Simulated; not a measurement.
Tetragonal perovskite PbTiO3

All values below come from rVV10 (PAW).

Run with plane-wave cutoff 520 eV, 10×10×8 k mesh (along the axes of the cell as run), Fermi–Dirac smearing 0.01 eV, no spin polarisation, scalar-relativistic PAW data made under PBE.

Cell (relaxed at this level):

```xyz
5
Lattice="3.8791 0.0000 0.0000 0.0000 3.8791 0.0000 0.0000 0.0000 4.5308" Properties=species:S:1:pos:R:3 pbc="T T T"
Ti     1.9395     1.9395     2.3610
Pb     0.0000     0.0000    -0.0991
O      1.9395     1.9395     0.5971
O      0.0000     1.9395     2.8158
O      1.9395     0.0000     2.8158
```

```
Quantity                                        Value
-------------------------------------------  --------
bulk modulus B0                              37.5 GPa
band gap                                      1.89 eV
smallest direct gap on the k points sampled   2.78 eV
direct gap at Γ                               3.05 eV
```

Note: the bulk modulus comes from volumes at which shape and atoms were relaxed.

Spin–orbit coupling is not included; with these elements it can move the gap by several tenths of an eV or more.

The computed numbers hold no vibrational or temperature effects.

The result took roughly 20 core-minutes.

The program is a quantum-chemistry and plane-wave code.
